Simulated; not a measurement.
A periodic model of molten Zr$_{18}$Si$_{48}$O$_{132}$: The frame is taken from the liquid, at a set temperature of 3300 K (mean kinetic temperature of the stretch 3413 K), run with the CHGNet potential and a short-range wall. O atoms were pushed apart under 1.9 Å during the dynamics, to hinder bonds among them. The volume is set by the preparation, not predicted. It is a model cell: composition and starting density were chosen by hand, and all elements were melted together. The stretch lasted under a few ps.

```yaml
crystal:
  lattice:
    - [14.26270, 0.00000, 0.00000]
    - [0.00000, 14.26270, 0.00000]
    - [0.00000, 0.00000, 14.26270]
  atoms:
    - { symbol: Zr, position: [0.20404, 0.16515, 0.45849] }
    - { symbol: Zr, position: [0.79156, 0.05957, 0.52619] }
    - { symbol: Zr, position: [0.77336, 0.50046, 0.54052] }
    - { symbol: Zr, position: [0.64028, 0.27280, 0.51079] }
    - { symbol: Zr, position: [0.57246, 0.06463, 0.91875] }
    - { symbol: Zr, position: [0.31757, 0.16144, 0.75411] }
    - { symbol: Zr, position: [0.99472, 0.01250, 0.15620] }
    - { symbol: Zr, position: [0.87255, 0.25311, 0.98053] }
    - { symbol: Zr, position: [0.03847, 0.00848, 0.83800] }
    - { symbol: Zr, position: [0.84068, 0.47612, 0.87452] }
    - { symbol: Zr, position: [0.77660, 0.03077, 0.98538] }
    - { symbol: Zr, position: [0.56070, 0.27248, 0.10445] }
    - { symbol: Zr, position: [0.99610, 0.13221, 0.36858] }
    - { symbol: Zr, position: [0.60233, 0.81188, 0.43287] }
    - { symbol: Zr, position: [0.92941, 0.57268, 0.70274] }
    - { symbol: Zr, position: [0.67133, 0.41669, 0.30388] }
    - { symbol: Zr, position: [0.61599, 0.51121, 0.71953] }
    - { symbol: Zr, position: [0.42748, 0.12570, 0.16139] }
    - { symbol: Si, position: [0.66949, 0.73859, 0.06340] }
    - { symbol: Si, position: [0.45894, 0.46813, 0.05625] }
    - { symbol: Si, position: [0.13492, 0.20600, 0.68278] }
    - { symbol: Si, position: [0.86492, 0.83535, 0.15016] }
    - { symbol: Si, position: [0.16857, 0.88403, 0.27433] }
    - { symbol: Si, position: [0.83093, 0.72638, 0.32039] }
    - { symbol: Si, position: [0.17771, 0.55500, 0.45775] }
    - { symbol: Si, position: [0.81592, 0.29837, 0.33377] }
    - { symbol: Si, position: [0.35719, 0.78424, 0.19740] }
    - { symbol: Si, position: [0.62255, 0.98493, 0.21065] }
    - { symbol: Si, position: [0.43173, 0.58558, 0.23447] }
    - { symbol: Si, position: [0.22030, 0.40730, 0.75250] }
    - { symbol: Si, position: [0.10866, 0.69947, 0.60891] }
    - { symbol: Si, position: [0.39119, 0.94649, 0.63684] }
    - { symbol: Si, position: [0.45357, 0.39749, 0.46767] }
    - { symbol: Si, position: [0.04701, 0.38805, 0.56236] }
    - { symbol: Si, position: [0.76422, 0.27802, 0.79930] }
    - { symbol: Si, position: [0.85650, 0.85910, 0.56261] }
    - { symbol: Si, position: [0.59620, 0.15344, 0.71174] }
    - { symbol: Si, position: [0.30755, 0.02939, 0.31089] }
    - { symbol: Si, position: [0.19366, 0.60540, 0.79552] }
    - { symbol: Si, position: [0.42080, 0.37431, 0.69018] }
    - { symbol: Si, position: [0.07352, 0.69778, 0.33198] }
    - { symbol: Si, position: [0.40257, 0.88833, 0.43969] }
    - { symbol: Si, position: [0.52010, 0.66548, 0.80555] }
    - { symbol: Si, position: [0.25790, 0.85121, 0.83151] }
    - { symbol: Si, position: [0.22063, 0.88406, 0.54812] }
    - { symbol: Si, position: [0.31923, 0.16815, 0.98863] }
    - { symbol: Si, position: [0.75056, 0.59630, 0.19444] }
    - { symbol: Si, position: [0.36030, 0.60401, 0.94077] }
    - { symbol: Si, position: [0.49235, 0.87636, 0.81334] }
    - { symbol: Si, position: [0.92403, 0.67893, 0.47665] }
    - { symbol: Si, position: [0.71443, 0.97816, 0.75327] }
    - { symbol: Si, position: [0.58426, 0.57087, 0.49633] }
    - { symbol: Si, position: [0.62797, 0.55170, 0.93949] }
    - { symbol: Si, position: [0.05054, 0.01793, 0.56762] }
    - { symbol: Si, position: [0.66677, 0.05060, 0.38609] }
    - { symbol: Si, position: [0.53038, 0.79669, 0.18899] }
    - { symbol: Si, position: [0.84901, 0.40780, 0.14727] }
    - { symbol: Si, position: [0.30257, 0.43564, 0.32771] }
    - { symbol: Si, position: [0.11619, 0.16476, 0.01605] }
    - { symbol: Si, position: [0.06703, 0.46425, 0.86281] }
    - { symbol: Si, position: [0.84611, 0.88261, 0.79160] }
    - { symbol: Si, position: [0.27020, 0.76078, 0.02173] }
    - { symbol: Si, position: [0.87520, 0.13673, 0.71957] }
    - { symbol: Si, position: [0.05666, 0.68759, 0.10692] }
    - { symbol: Si, position: [0.13673, 0.32121, 0.36382] }
    - { symbol: Si, position: [0.99831, 0.50524, 0.04881] }
    - { symbol: O, position: [0.05953, 0.28433, 0.61321] }
    - { symbol: O, position: [0.40106, 0.35404, 0.36844] }
    - { symbol: O, position: [0.10341, 0.10220, 0.11218] }
    - { symbol: O, position: [0.55587, 0.22342, 0.62571] }
    - { symbol: O, position: [0.73971, 0.38969, 0.77125] }
    - { symbol: O, position: [0.28857, 0.81875, 0.10975] }
    - { symbol: O, position: [0.81362, 0.32781, 0.22667] }
    - { symbol: O, position: [0.95077, 0.91461, 0.84651] }
    - { symbol: O, position: [0.37791, 0.03551, 0.70846] }
    - { symbol: O, position: [0.14597, 0.39245, 0.83810] }
    - { symbol: O, position: [0.34738, 0.66836, 0.03464] }
    - { symbol: O, position: [0.83580, 0.01739, 0.72091] }
    - { symbol: O, position: [0.66288, 0.56079, 0.57789] }
    - { symbol: O, position: [0.83887, 0.61016, 0.50431] }
    - { symbol: O, position: [0.95764, 0.94590, 0.53358] }
    - { symbol: O, position: [0.08909, 0.57419, 0.83741] }
    - { symbol: O, position: [0.63951, 0.08599, 0.28667] }
    - { symbol: O, position: [0.56628, 0.68517, 0.48760] }
    - { symbol: O, position: [0.52860, 0.78332, 0.78982] }
    - { symbol: O, position: [0.17923, 0.64044, 0.56675] }
    - { symbol: O, position: [0.05754, 0.12166, 0.63098] }
    - { symbol: O, position: [0.10988, 0.81747, 0.36032] }
    - { symbol: O, position: [0.53750, 0.93371, 0.89497] }
    - { symbol: O, position: [0.54454, 0.51615, 0.00677] }
    - { symbol: O, position: [0.68542, 0.64950, 0.12913] }
    - { symbol: O, position: [0.50981, 0.42621, 0.70605] }
    - { symbol: O, position: [0.70617, 0.13733, 0.46170] }
    - { symbol: O, position: [0.90906, 0.07812, 0.44658] }
    - { symbol: O, position: [0.19551, 0.10604, 0.94292] }
    - { symbol: O, position: [0.30946, 0.22658, 0.87857] }
    - { symbol: O, position: [0.87749, 0.84806, 0.68138] }
    - { symbol: O, position: [0.34530, 0.22413, 0.08584] }
    - { symbol: O, position: [0.65223, 0.49222, 0.44090] }
    - { symbol: O, position: [0.08895, 0.08126, 0.45934] }
    - { symbol: O, position: [0.04654, 0.35764, 0.40946] }
    - { symbol: O, position: [0.18520, 0.16956, 0.78154] }
    - { symbol: O, position: [0.18600, 0.32901, 0.68307] }
    - { symbol: O, position: [0.19880, 0.98805, 0.32277] }
    - { symbol: O, position: [0.91787, 0.07717, 0.25486] }
    - { symbol: O, position: [0.90766, 0.79656, 0.47856] }
    - { symbol: O, position: [0.69480, 0.21928, 0.72876] }
    - { symbol: O, position: [0.01783, 0.67085, 0.66536] }
    - { symbol: O, position: [0.50522, 0.23398, 0.22021] }
    - { symbol: O, position: [0.72007, 0.86159, 0.75645] }
    - { symbol: O, position: [0.77092, 0.53473, 0.69007] }
    - { symbol: O, position: [0.94200, 0.73922, 0.11886] }
    - { symbol: O, position: [0.60749, 0.15807, 0.00701] }
    - { symbol: O, position: [0.40657, 0.27351, 0.73715] }
    - { symbol: O, position: [0.82345, 0.68351, 0.20691] }
    - { symbol: O, position: [0.19090, 0.70940, 0.74311] }
    - { symbol: O, position: [0.14855, 0.72342, 0.04157] }
    - { symbol: O, position: [0.76218, 0.49243, 0.14869] }
    - { symbol: O, position: [0.67674, 0.68333, 0.96907] }
    - { symbol: O, position: [0.23871, 0.18175, 0.61310] }
    - { symbol: O, position: [0.63677, 0.03970, 0.69463] }
    - { symbol: O, position: [0.54751, 0.79322, 0.07178] }
    - { symbol: O, position: [0.94561, 0.66188, 0.36700] }
    - { symbol: O, position: [0.09570, 0.70019, 0.21448] }
    - { symbol: O, position: [0.47789, 0.81054, 0.40226] }
    - { symbol: O, position: [0.49387, 0.93412, 0.69912] }
    - { symbol: O, position: [0.53316, 0.14961, 0.81121] }
    - { symbol: O, position: [0.41713, 0.35844, 0.57026] }
    - { symbol: O, position: [0.06676, 0.91069, 0.21159] }
    - { symbol: O, position: [0.02601, 0.22013, 0.99479] }
    - { symbol: O, position: [0.51893, 0.61256, 0.70217] }
    - { symbol: O, position: [0.18221, 0.28598, 0.46508] }
    - { symbol: O, position: [0.29885, 0.12925, 0.37436] }
    - { symbol: O, position: [0.78326, 0.98845, 0.39354] }
    - { symbol: O, position: [0.96545, 0.45713, 0.79953] }
    - { symbol: O, position: [0.88532, 0.82326, 0.26999] }
    - { symbol: O, position: [0.70777, 0.50013, 0.90041] }
    - { symbol: O, position: [0.26812, 0.82517, 0.25680] }
    - { symbol: O, position: [0.75256, 0.80771, 0.11021] }
    - { symbol: O, position: [0.72116, 0.72782, 0.35724] }
    - { symbol: O, position: [0.17071, 0.81373, 0.59913] }
    - { symbol: O, position: [0.43093, 0.86356, 0.21286] }
    - { symbol: O, position: [0.83069, 0.15698, 0.06916] }
    - { symbol: O, position: [0.32850, 0.43496, 0.72890] }
    - { symbol: O, position: [0.25873, 0.62495, 0.88608] }
    - { symbol: O, position: [0.86323, 0.25526, 0.76631] }
    - { symbol: O, position: [0.69879, 0.05353, 0.86975] }
    - { symbol: O, position: [0.69871, 0.38317, 0.57993] }
    - { symbol: O, position: [0.94880, 0.45910, 0.61675] }
    - { symbol: O, position: [0.45491, 0.60260, 0.87657] }
    - { symbol: O, position: [0.81911, 0.88250, 0.90922] }
    - { symbol: O, position: [0.10559, 0.59275, 0.38045] }
    - { symbol: O, position: [0.89336, 0.04536, 0.91932] }
    - { symbol: O, position: [0.37401, 0.50521, 0.27699] }
    - { symbol: O, position: [0.22260, 0.35904, 0.30003] }
    - { symbol: O, position: [0.03936, 0.57775, 0.10492] }
    - { symbol: O, position: [0.74214, 0.26219, 0.92020] }
    - { symbol: O, position: [0.90964, 0.54645, 0.98882] }
    - { symbol: O, position: [0.34496, 0.66916, 0.22641] }
    - { symbol: O, position: [0.01627, 0.66344, 0.51913] }
    - { symbol: O, position: [0.70552, 0.25898, 0.38562] }
    - { symbol: O, position: [0.25509, 0.48539, 0.41070] }
    - { symbol: O, position: [0.60738, 0.61011, 0.84368] }
    - { symbol: O, position: [0.65255, 0.99348, 0.09980] }
    - { symbol: O, position: [0.06426, 0.42948, 0.98878] }
    - { symbol: O, position: [0.85216, 0.38157, 0.02773] }
    - { symbol: O, position: [0.12355, 0.21085, 0.32329] }
    - { symbol: O, position: [0.61016, 0.88126, 0.25663] }
    - { symbol: O, position: [0.16568, 0.93345, 0.81664] }
    - { symbol: O, position: [0.35956, 0.89818, 0.82743] }
    - { symbol: O, position: [0.43857, 0.94839, 0.53665] }
    - { symbol: O, position: [0.36956, 0.50080, 0.97844] }
    - { symbol: O, position: [0.30994, 0.88187, 0.63879] }
    - { symbol: O, position: [0.41692, 0.09993, 0.00692] }
    - { symbol: O, position: [0.49490, 0.99745, 0.22092] }
    - { symbol: O, position: [0.27303, 0.84935, 0.45337] }
    - { symbol: O, position: [0.16962, 0.98052, 0.54267] }
    - { symbol: O, position: [0.30690, 0.04562, 0.19835] }
    - { symbol: O, position: [0.73828, 0.52999, 0.31104] }
    - { symbol: O, position: [0.46430, 0.36985, 0.08611] }
    - { symbol: O, position: [0.52940, 0.30797, 0.46194] }
    - { symbol: O, position: [0.47528, 0.54329, 0.14087] }
    - { symbol: O, position: [0.59354, 0.97304, 0.43095] }
    - { symbol: O, position: [0.12176, 0.48059, 0.54369] }
    - { symbol: O, position: [0.78687, 0.39914, 0.38368] }
    - { symbol: O, position: [0.95906, 0.43981, 0.14363] }
    - { symbol: O, position: [0.20993, 0.51596, 0.70680] }
    - { symbol: O, position: [0.48261, 0.51545, 0.46405] }
    - { symbol: O, position: [0.37533, 0.96235, 0.36735] }
    - { symbol: O, position: [0.25281, 0.83843, 0.94509] }
    - { symbol: O, position: [0.88295, 0.63297, 0.81937] }
    - { symbol: O, position: [0.51707, 0.70115, 0.23872] }
    - { symbol: O, position: [0.95733, 0.11502, 0.79107] }
    - { symbol: O, position: [0.66197, 0.33502, 0.16198] }
    - { symbol: O, position: [0.88668, 0.93956, 0.12963] }
    - { symbol: O, position: [0.76194, 0.90140, 0.56973] }
    - { symbol: O, position: [0.85442, 0.16059, 0.60831] }
    - { symbol: O, position: [0.90408, 0.23047, 0.36509] }
```

These are PBE, scalar-relativistic without spin-orbit coupling (plane waves to 420 eV, PAW) values and carry that method's errors. Sampling: the zone centre alone; Fermi-Dirac width 0.1 eV; no spin polarisation.

Q: What static pressure (without the ions' kinetic part) does the frame have on this sampling and cutoff?

A: 0.97 GPa

Q: What forces act on the atoms?

A: 
```
atom     Fx      Fy     Fz
----  -----  ------  -----
Zr1    0.94   -5.05   2.93
Zr2    4.52   -3.25  -0.94
Zr3    0.56   -6.47   0.87
Zr4    2.72   -0.20   3.75
Zr5   -4.51    3.55   0.61
Zr6    3.16    0.29  -2.93
Zr7    0.91    3.21   2.92
Zr8   -0.49   -3.84   1.30
Zr9    0.36    0.47   0.89
Zr10   0.95    3.46   0.25
Zr11   3.81   -0.85   1.37
Zr12   3.22   -0.64  -0.38
Zr13  -1.03   -0.09  -3.55
Zr14   4.11    1.05  -1.13
Zr15  -1.22    1.38   1.68
Zr16   0.60   -0.90   0.63
Zr17   3.53   -0.65  -1.74
Zr18  -1.35   -3.92   0.78
Si19  -0.08    2.38   0.59
Si20  -3.44    5.77  -2.45
Si21   2.79    2.44  -4.40
Si22  -0.38   -6.91   1.39
Si23  -0.70   -0.24   1.81
Si24   0.21    2.33  -4.10
Si25  -2.99   -1.55   6.80
Si26   0.62   -3.13   5.43
Si27  -6.54   -0.88   0.93
Si28  -5.05    3.06  -1.28
Si29  -0.36    6.58  -2.59
Si30   0.90    0.99  -3.23
Si31  -3.38    6.65   2.08
Si32   6.52    4.81   4.99
Si33  -0.66   -2.35   0.34
Si34   0.18    1.45  -0.24
Si35  -7.12    3.26   1.04
Si36   7.90   -0.05   2.11
Si37  -0.41    2.65   0.11
Si38  -2.90    1.61   0.16
Si39  -0.94   -0.05  -4.08
Si40  -6.69   -3.99  -2.40
Si41   0.34    2.31  -1.55
Si42  -3.18   -0.04   2.71
Si43  -1.71    1.08  -3.14
Si44  -3.36    3.29  -0.65
Si45   6.53    2.54  -2.29
Si46   1.48    0.81  -3.35
Si47   2.03   -2.27   4.06
Si48  -1.58   -0.40  -0.54
Si49  -6.02    9.50  -3.58
Si50  -3.19    1.66   0.14
Si51  -0.45    1.58  -0.19
Si52  -0.88   -0.41  -2.75
Si53  -3.06    7.21   4.33
Si54   1.67    1.89  -4.24
Si55   3.34   -3.45   2.51
Si56   0.85    5.36  -0.31
Si57  -0.50    1.05  -1.97
Si58   3.90   -5.61   0.34
Si59   1.53   -4.07   0.77
Si60  -2.00    0.63   2.66
Si61   0.98   -1.55   1.78
Si62  -4.15   -3.47   0.81
Si63   0.01    1.92  -1.35
Si64  -0.51    4.14   0.55
Si65   0.69   -4.04   0.27
Si66  -5.58   -8.29  -4.23
O67   -2.33    1.05  -1.26
O68   -2.70    4.13   0.78
O69   -0.21    0.66  -1.36
O70    1.34   -3.06   0.49
O71    1.04   -1.18   2.24
O72    2.54    0.73  -0.17
O73    1.43    1.36  -2.88
O74    2.04   -1.64  -3.70
O75   -2.68    3.36  -0.58
O76    1.47   -0.61   0.64
O77   -0.69    2.16  -1.78
O78   -3.84   -0.23   1.01
O79   -5.17    3.09   3.83
O80    1.58    3.01  -0.67
O81    1.55    0.84   3.19
O82    0.53   -0.23   0.83
O83    0.48   -1.31  -3.29
O84    0.89   -0.73  -0.12
O85    1.68  -10.02  -0.03
O86    7.76   -6.90  -7.23
O87   -0.15   -3.16   0.76
O88   -0.83   -3.78  -0.72
O89   -0.01   -1.33   0.62
O90    4.93    0.42  -3.74
O91   -4.29   -0.80   0.14
O92    6.25    3.12   1.63
O93   -3.31   -1.81   0.84
O94   -1.82   -0.06   2.82
O95   -0.78    2.19   3.76
O96    1.59   -1.65   5.15
O97    1.29   -1.20   0.33
O98   -2.15    0.28  -0.10
O99   -1.49    0.33  -1.24
O100  -1.63   -0.45   1.59
O101  -3.67    3.09   2.03
O102  -4.76   -0.38  -1.06
O103   0.81   -1.46   1.13
O104  -0.77   -1.94  -0.67
O105   3.59   -0.96  -1.39
O106  -2.56   -1.35   0.91
O107  -0.28   -2.03   0.87
O108  -0.33    0.52   4.25
O109  -0.95   -1.88  -1.10
O110   0.63    3.64   0.57
O111   1.91    0.51  -0.21
O112   2.51    1.54  -2.03
O113  -0.50    1.34   2.14
O114  -0.38   -1.06  -0.52
O115   0.14   -3.09   3.94
O116   0.18   -0.04   0.75
O117  -0.11   -0.54   0.13
O118   2.18   -1.70  -1.10
O119  -0.94   -1.95  -1.72
O120  -1.27   -1.18   0.51
O121   1.09    0.63  -0.22
O122   3.36   -1.25   2.08
O123  -1.00    1.53  -4.16
O124  -0.29   -0.36   3.74
O125  -3.02    0.60  -0.01
O126   0.61   -4.08   2.79
O127   1.05   -1.06  -0.85
O128  -1.07    2.08   0.51
O129   2.62   -0.20   0.21
O130  -1.37    1.36  -1.32
O131   0.08    1.17   0.54
O132   1.19    5.78   0.52
O133   2.62   -1.56  -2.10
O134  -4.31    1.53   0.64
O135   0.72   -1.22   1.73
O136  -1.79   -0.56   0.44
O137   3.51   -3.75  -0.28
O138  -3.03    1.26   3.26
O139   0.61    1.11  -0.87
O140   1.26    0.95   1.07
O141  -9.35   -9.69   4.39
O142   3.60   -2.69  -1.07
O143   0.19    0.49  -1.90
O144   3.83   -1.93   1.30
O145   2.25   -0.60   0.93
O146   4.07   -2.89  -0.53
O147   1.93   -2.08  -2.82
O148  -0.08   -1.38  -0.69
O149   1.63   -2.43  -2.86
O150  -2.29    2.97  -0.42
O151  -2.61    0.54  -1.00
O152   0.87    2.15  -1.73
O153  -0.79    1.46   3.14
O154  -1.47   -1.66   0.69
O155   0.81    1.87  -2.07
O156   4.87    6.62   4.16
O157   2.22    0.03  -2.80
O158   0.02   -1.33  -1.29
O159   1.74   -0.31  -0.25
O160   6.20    0.23   0.73
O161   1.57    3.21  -4.92
O162  -1.35    3.72   3.40
O163   2.26   -1.20  -1.40
O164   1.43    0.13   0.72
O165  -0.95    2.19  -2.83
O166  -1.11   -1.04   0.90
O167  -0.71    0.55   0.30
O168   0.30   -4.19  -0.27
O169   0.98   -1.55  -0.12
O170   2.90   -2.02  -0.62
O171  -0.07   -1.27  -3.92
O172   1.06   -3.16   2.91
O173  -5.20   -3.16  -1.07
O174  -0.46   -0.72  -0.68
O175   2.28    4.89  -2.43
O176   3.98    0.47   0.39
O177  -2.33    1.54   1.87
O178   2.48    1.64   0.19
O179  -0.02    4.42  -4.23
O180  -0.40   -4.39   0.65
O181  -1.15    2.38  -2.39
O182  -0.53    0.52   1.78
O183   0.78   -1.12   0.27
O184  -0.20   -0.86  -1.87
O185   2.43    0.11   0.72
O186  -1.02   -0.35   1.05
O187  -3.32    4.01   3.72
O188  -0.21   -0.97   0.91
O189   1.03    1.61  -1.93
O190  -0.26   -1.05  -1.73
O191  -0.54   -3.23  -0.82
O192   0.00   -3.81   1.57
O193   2.65   -0.17  -0.97
O194  -1.54    1.15   0.66
O195  -2.00    0.63  -2.89
O196  -5.32    2.83  -1.63
O197   0.06   -0.69   1.83
O198  -3.20    4.29  -1.00
```
(forces in eV/Å)
